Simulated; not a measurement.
CsCl-type PdIn, treated with PBEsol (plane waves, PAW).

Settings: plane-wave cutoff 520 eV, 20×20×20 k mesh, Fermi–Dirac smearing of the program's default width, scalar-relativistic PAW data made under PBE.

Computed at the level's own relaxed cell.

Elastic tensor (GPa, Voigt notation, ions relaxed):

```
  156.6   126.0   126.0     0.0     0.0     0.0
  126.0   156.6   126.0     0.0     0.0     0.0
  126.0   126.0   156.6     0.0     0.0     0.0
    0.0     0.0     0.0    57.0     0.0     0.0
    0.0     0.0     0.0     0.0    57.0     0.0
    0.0     0.0     0.0     0.0     0.0    57.0
```

**Question.** Work out the Voigt, Reuss and Hill averages of the bulk and shear moduli, Young's modulus and Poisson's ratio from the printed constants.

**Answer.** K_V = [C11 + C22 + C33 + 2(C12 + C13 + C23)]/9 = [469.8 + 2 × 378.0]/9 = 136.2 GPa. G_V = [469.8 − 378.0 + 3 × 171.0]/15 = 40.3 GPa. From the compliances S = C⁻¹, K_R = 136.2 and G_R = 27.3 GPa. Hill means: K = 136.2, G = 33.8 GPa. E = 9KG/(3K + G) = 94 GPa, ν = (3K − 2G)/(6K + 2G) = 0.39, K/G = 4.03.

The computed numbers hold no vibrational or temperature effects.
